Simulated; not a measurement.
Base system: CaF$_{2}$ in the fluorite structure (space group Fm-3m, No. 225; a = 5.511 Å). Axes: x, y, z lie along the cube axes.

The values are results of an electronic-structure code, PBE, PAW, cutoff 420 eV, no spin-orbit coupling, not measurements.

Free-standing slabs (3 atom(s) a layer) normal to [111] with 15 Å of vacuum; in-plane cell held at bulk.

One change was made to it. Results:

```json
[
 {"quantity": "band gap", "base": "7.14 eV", "after": "6.69 eV"},
 {"quantity": "shortest interatomic distance", "base": "2.386 Å", "after": "2.370 Å"},
 {"quantity": "gap character", "base": "–", "after": "indirect, M → Γ"}
]
```

Problem. Which change produced these results?
A. 2 layers
B. 1 layer
C. 6 layers

Solution. C, 6 layers. For comparison, the band gap in the other runs: 1 layer gives 6.18 eV; 2 layers gives 6.53 eV.

Stability against distortions was not tested. Labels are those of the standard path for the cell's own space group.
